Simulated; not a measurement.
The parent structure is ScCuO₂ (space group P6_3/mmc, No. 194; a = 3.203 Å, c = 11.284 Å). Axes: x lies along a and z along c of the hexagonal cell.

Level of theory: PBEsol, scalar-relativistic without spin-orbit coupling.

Strains are applied to the cell and any free atomic positions relax.

One change was made to it. Results:

The electron mass is 1.1 mₑ along k, 0.95 mₑ across (at M); the band gap falls by 0.10 eV to 2.23 eV; the smallest direct gap shrinks by 0.035 eV to 2.29 eV.

Which change produced these results?
A. uniaxial strain ε_xx = −0.75 %
B. uniaxial strain ε_xx = −2.25 %
C. uniaxial strain ε_xx = −3.00 %

B, uniaxial strain ε_xx = −2.25 %. For comparison, the band gap in the other runs: uniaxial strain ε_xx = −0.75 % gives 2.30 eV; uniaxial strain ε_xx = −3.00 % gives 2.19 eV.

Masses are band curvatures over ±0.01 Å⁻¹ around the edge. Along k means along the line from Γ to the band edge. No phonon test of stability was made. No Hubbard U is applied. The final runs are not spin-polarised.
